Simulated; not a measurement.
## Sn: response to strain

Take Sn (space group I4_1/amd, No. 141; relaxed with 0.1 eV smearing) as the base.

```xyz
2
Lattice="-2.9747 2.9747 1.6068 2.9747 -2.9747 1.6068 2.9747 2.9747 -1.6068" Properties=species:S:1:pos:R:3 pbc="T T T"
Sn     0.0000     2.9747     0.8034
Sn     0.0000     0.0000     0.0000
```

Cartesian axes are those of the cell as printed.

Strains are applied to the cell and any free atomic positions relax; under biaxial strain the out-of-plane vector relaxes too.

Level of theory: plane-wave PAW DFT at the PBE level (unnamed code 420 eV), no spin-orbit coupling.

Notes on the quantities. energy relative to the base: free energy F; pressure: mean of the normal stresses, compression positive.

| variant | energy relative to the base | volume per atom | pressure |
|---|---|---|---|
| base | 0 meV/atom | 28.44 Å³ | 0.0 GPa |
| biaxial strain −0.63 %, plane normal [001], relaxed out of plane | +0.7 meV/atom | … | 0.5 GPa |
| biaxial strain +1.34 %, plane normal [001], relaxed out of plane | +3.0 meV/atom | … | -0.7 GPa |
| biaxial strain +2.84 %, plane normal [001], relaxed out of plane | +13 meV/atom | 29.58 Å³ | -1.6 GPa |

Question: What belongs in the blanks?

Answer: 
- biaxial strain −0.63 %, plane normal [001], relaxed out of plane, volume per atom: 28.17 Å³
- biaxial strain +1.34 %, plane normal [001], relaxed out of plane, volume per atom: 28.91 Å³

A biaxial case was relaxed in a doubled cell and then solved in the primitive one, which leaves a small out-of-plane stress in the pressures and slightly shifts the volumes. Whether these cells are dynamically stable was not tested.
